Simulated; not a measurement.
Consider this model of amorphous Zr20O42 on rock-salt TiN (001). Atoms 1 to 72 are the crystal's; the lateral cell is the crystal's, and c was relaxed. No test for moments was run.

```
Ti18Zr10N18O21
1.0
    9.00904     0.00000     0.00000
    0.00000     9.00904     0.00000
    0.00000     0.00000    18.53621
N Ti Zr O
36 36 20 42
Cartesian
  1.50800   1.50207   0.25331
  1.51861   4.50875   0.32486
  1.52621   7.49786   0.32565
  4.49395   1.50078   0.32211
  4.50476   4.51167   0.30049
  4.52846   7.54695   0.22320
  7.49369   1.55288   0.32334
  7.50405   4.50811   0.31464
  7.56112   7.53645   0.27189
  0.00408   0.00166   2.42225
  0.00189   3.00857   2.38507
  0.00764   5.99933   2.40764
  3.00894   9.00441   2.37060
  3.00486   2.99984   2.36601
  3.01918   5.99608   2.36085
  6.01912   9.00549   2.40519
  6.00204   3.01041   2.35639
  6.02520   6.00932   2.37051
  1.50292   1.48937   4.51784
  1.51257   4.48709   4.55172
  1.50197   7.48976   4.56539
  4.50821   1.48651   4.52216
  4.50985   4.48493   4.53682
  4.51389   7.47905   4.52133
  7.50548   1.48625   4.55005
  7.51238   4.49528   4.57356
  7.51903   7.49225   4.56698
  9.00257   9.00544   6.71958
  9.00229   2.97819   6.57981
  0.03291   5.98634   6.78723
  3.01036   8.96525   6.54369
  3.00560   2.96436   6.68335
  3.00020   5.96983   6.58234
  5.98886   8.94593   6.70765
  6.01803   2.97732   6.60310
  6.01274   5.97243   6.64341
  0.04740   0.02235   0.36263
  8.95758   3.03610   0.28907
  0.08799   5.98734   0.28833
  2.97578   0.01332   0.36130
  2.98636   2.98208   0.27299
  3.01336   5.97253   0.25426
  6.04109   0.11688   0.30845
  5.93071   3.03341   0.18629
  6.07693   5.97839   0.25457
  1.49702   1.50832   2.41603
  1.51008   4.51155   2.42259
  1.50559   7.47991   2.44000
  4.52027   1.50519   2.41726
  4.51597   4.49709   2.40961
  4.53011   7.50226   2.31489
  7.48145   1.51600   2.43136
  7.50974   4.50972   2.42357
  7.52844   7.50489   2.40925
  9.00827   8.99913   4.51876
  8.99955   3.00290   4.50212
  0.00511   5.99134   4.60249
  3.01351   8.96990   4.47272
  3.00539   2.98307   4.49762
  3.01709   5.99225   4.49954
  6.00180   8.96902   4.58283
  6.01736   2.99988   4.51175
  6.02108   5.99393   4.51239
  1.47453   1.47195   6.58118
  1.53154   4.48034   6.65422
  1.56213   7.53217   6.64564
  4.48298   1.44579   6.61356
  4.56643   4.48583   6.63234
  4.44182   7.40168   6.64908
  7.49682   1.53239   6.61155
  7.50032   4.44498   6.71536
  7.51048   7.46239   6.66818
  2.98562   8.42469  10.44944
  6.67287   4.71670  13.08450
  2.81188   8.32326  14.18992
  7.16300   3.02108  10.26616
  4.58891   5.64744  10.11473
  4.58844   7.63506  16.60569
  5.84399   8.89293   8.91189
  0.10882   0.32539   9.33265
  0.05096   4.48965  15.36719
  5.78157   8.60321  12.79415
  6.71172   1.97408  15.50983
  0.22108   1.71064  12.59913
  3.96159   2.35948  12.27761
  1.26518   1.48462  16.08805
  0.16121   5.88462   9.04977
  1.91156   5.05730  12.41110
  2.98179   2.87824   9.12641
  8.73594   7.33613  12.65373
  7.79000   7.57792  16.42791
  3.82775   4.18812  15.68456
  7.70257   7.67795   8.97174
  0.97651   8.70408  11.31171
  6.13294   4.80276  11.01051
  4.54172   4.06872  13.62391
  1.66869   6.91408  13.45550
  3.40200   5.90311  16.61801
  0.47053   5.83232  11.11040
  1.58913   4.46078   8.71653
  6.20427   0.09496  16.61961
  7.02773   4.07287  14.96722
  7.69342   0.16742  12.35918
  5.53204   2.10996  11.12595
  4.44971   1.36982   8.60419
  0.02586   5.95422  16.72679
  8.25980   7.85382  14.56535
  2.86459   8.86327  16.23288
  6.15777   6.30944  16.73290
  8.93787   2.00392  10.54624
  5.59153   1.43908  13.96910
  3.17714   6.56977  11.32683
  1.75646   3.04107  12.51565
  7.68207   4.45639   8.81799
  7.31580   1.40020   8.78196
  2.00234   4.44675  14.66830
  4.30802   7.36115   8.76706
  8.63613   2.09168  14.62947
  2.93815   1.49752  10.66857
  0.01382   3.01378  16.83607
  4.74181   7.67363  14.45182
  3.37926   4.08561  10.95815
  1.49345   7.68462   8.92323
  8.74317   5.28230  13.45663
  5.50933   3.04179  16.69041
  1.66780   0.93779  14.10894
  1.54593   1.46918   8.52382
  2.80468   2.79991  16.67886
  6.69943   6.74267  12.67745
  5.23802   8.25878  10.81721
  0.03345   0.13564  16.88579
  4.47884   4.32215   8.63536
  3.70869   0.20130  12.57408
  7.72644   3.18195  12.28460
```

Computed with PBE, scalar-relativistic without spin-orbit coupling (plane waves to 420 eV, PAW).

The film was packed at random, melted and quenched on the CHGNet potential while the crystal's atoms were held, annealed with the faces free, and all was then relaxed with DFT. O and N atoms were pushed apart under 1.9 Å during the dynamics, to hinder bonds among them. The hot cell started wider than the set density and was brought back towards it in steps. It is the lowest in DFT energy of 8 quenches. It is a model cell: composition and starting density were chosen by hand. No dispersion term was used.

Neighbours within N-N 1.70 Å, N-Ti 2.40 Å, N-Zr 2.71 Å, N-O 1.64 Å, Ti-Ti 3.12 Å, Ti-Zr 3.27 Å, Ti-O 2.49 Å, Zr-Zr 3.41 Å, Zr-O 2.66 Å, O-O 1.58 Å count as bonded. Two cations that share two anions don't count as bonded, nor two that share one unless they lie closer than Ti-Ti 3.04 Å, Ti-Zr 3.18 Å, Zr-Zr 3.32 Å.

Q: Which bonds join crystal and film, and how many per nm² of interface (two interfaces a cell)?

A: Ti-O: 17 (10.5 per nm²), N-Zr: 6 (3.7 per nm²), Ti-Zr: 1 (0.6 per nm²).

Q: Give the coordination and bond lengths of the film's atoms.

A: 
```
Quantity                                                                                                       Value
---------------------------------  ---------------------------------------------------------------------------------
Mean coordination of Zr by anions  6.15 (4 with 5, 9 with 6, 7 with 7); 1 close contacts or bonds to cations besides
Mean coordination of O                                                         3.19 (2 with 2, 30 with 3, 10 with 4)
Mean Zr-O bond                                                                 2.147 Å (spread 0.117 Å, 117 counted)
Bond angle at Zr                                                                           mean 102.7°, spread 29.4°
Bond angle at O                                                                            mean 114.3°, spread 17.8°
```
